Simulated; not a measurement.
GaP under load (space group R3m), r2SCAN with spin-orbit coupling, rigid bands. Condition of this run: biaxial stress in (111) of 4.2 GPa (compression positive) (the target of the relaxation). Band gap 1.60 eV, N_c = 5.61e19 cm⁻³ and N_v = 1.09e19 cm⁻³ at 300 K, direction-averaged conductivity masses of 0.352 mₑ (electrons) and 0.408 mₑ (holes). Take k_BT = 0.02585 eV.

Question: A film of it is 8 nm thick. Estimate the confinement energies in an infinite well.

Answer: ħ²π²/(2m t²) = 0.376 eV·nm²/(m/mₑ × t²) gives 16.7 meV for electrons and 14.4 meV for holes, so the gap would widen to about 1.63 eV. Finite barriers and nonparabolic bands lower this, and with several valleys or bands the heaviest mass along the normal sets the lowest level, not this average. Under this load electrons conduct with a lighter mass along [111] than in the (111) plane, and holes with a heavier one, so the film's orientation matters.

Question: What built-in voltage has an abrupt junction with N_A = 1e17 and N_D = 1e18 cm⁻³, all dopants ionised?

Answer: V_bi = E_g/e − (k_BT/e) ln(N_c N_v/(N_A N_D)) = 1.60 − 0.02585 × 8.72 = 1.37 V, for the computed gap.

Question: What thermal injection velocity √(2k_BT/πm) limits a ballistic channel?

Answer: 9.07e6 cm/s for electrons and 8.42e6 cm/s for holes, a ratio of √(m_h/m_e) = 1.08, for dilute carriers and the direction-averaged masses; in a real channel both velocities depend on its direction.

Rigid bands with the computed gap; masses take one relaxation time for all states. Geometry: cell and atoms relaxed with PBEsol.
